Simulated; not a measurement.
Reference: Al (Fm-3m), PBEsol, DFPT electron-phonon coupling, linearised Boltzmann equation (plane waves, PAW, scalar-relativistic); geometry: relaxed with this functional, without spin-orbit coupling.

```
CELL_PARAMETERS angstrom
      0.00000     2.00538     2.00538
      2.00538     0.00000     2.00538
      2.00538     2.00538     0.00000
ATOMIC_POSITIONS crystal
  Al 0.00000 0.00000 0.00000
```

| Item | Result |
|---|---|
| resistivity at 300 K | 2.3 μΩ·cm |
| mean free path at 300 K | 23 nm |
| electron-phonon coupling λ | 0.40 |
| logarithmic mean phonon energy | 25 meV |

Problem. Swap Al for Ag, keeping the structure type. How do these values move?

Solution. Ag (Fm-3m): volume per atom 16.1 to 16.6 Å³; resistivity at 300 K falls (2.3 μΩ·cm to 1.64 μΩ·cm); mean free path at 300 K rises (23 nm to 52 nm); electron-phonon coupling λ falls (0.40 to 0.124); logarithmic mean phonon energy falls (25 meV to 12.7 meV).

Problem. Replace Al by Au on the same sites and relax. What happens?

Solution. Au (Fm-3m): volume per atom 16.1 to 17.0 Å³; resistivity at 300 K stays about the same (2.3 μΩ·cm to 2.4 μΩ·cm); mean free path at 300 K rises (23 nm to 36 nm); electron-phonon coupling λ falls (0.40 to 0.169); logarithmic mean phonon energy falls (25 meV to 9.1 meV).

Problem. Replace Al by Pb on the same sites and relax. What happens?

Solution. Pb (Fm-3m): volume per atom 16.1 to 30.2 Å³; resistivity at 300 K rises (2.3 μΩ·cm to 11.5 μΩ·cm); mean free path at 300 K falls (23 nm to 7.7 nm); electron-phonon coupling λ rises (0.40 to 1.08); logarithmic mean phonon energy falls (25 meV to 5.4 meV).

Moves up to 5 % count as about the same. Metals; harmonic phonons alone scatter; means over directions. The mean free path is weighted by the current that each state carries. Halving the electron mesh moves these values by up to 2 %; q meshes are mostly untested. Some of the runs warned that the eigensolver left states short of its tolerance. Spin-orbit coupling is left out.

The missing spin-orbit coupling matters most for Au (Fm-3m), Pb (Fm-3m).
